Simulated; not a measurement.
Structures of equal composition on the (100) surface of silicon (Si plane on top): 1x1 symmetric dihydride; 1x1 canted dihydride. The slabs share one bottom face, and each structure is named by its start. These are constructed structures in small cells; real faces may alloy, dewet or reconstruct in larger ones, and not all known structures of the face are among them. Slabs of about 11 Å, Fermi-Dirac smearing of 0.025 eV. Bottom of the slabs: dihydride, held. Relaxed from the named starts with such symmetry as they have, on meshes of like density; energies extrapolated to zero smearing; spin only where a row says so; no spin-orbit coupling, no U. Brackets mark spin-polarised runs, whose order is one that fits the cell. Where a second, spin-polarised start was run, the lower counts.

Computed with r2SCAN, at the PBE geometry (plane waves to 500 eV, PAW).

Question: Rank these by energy per 1x1 cell (lowest first), as r2SCAN, at the PBE geometry gives it.

Answer: 1x1 canted dihydride (0.000 eV), 1x1 symmetric dihydride (0.153 eV)
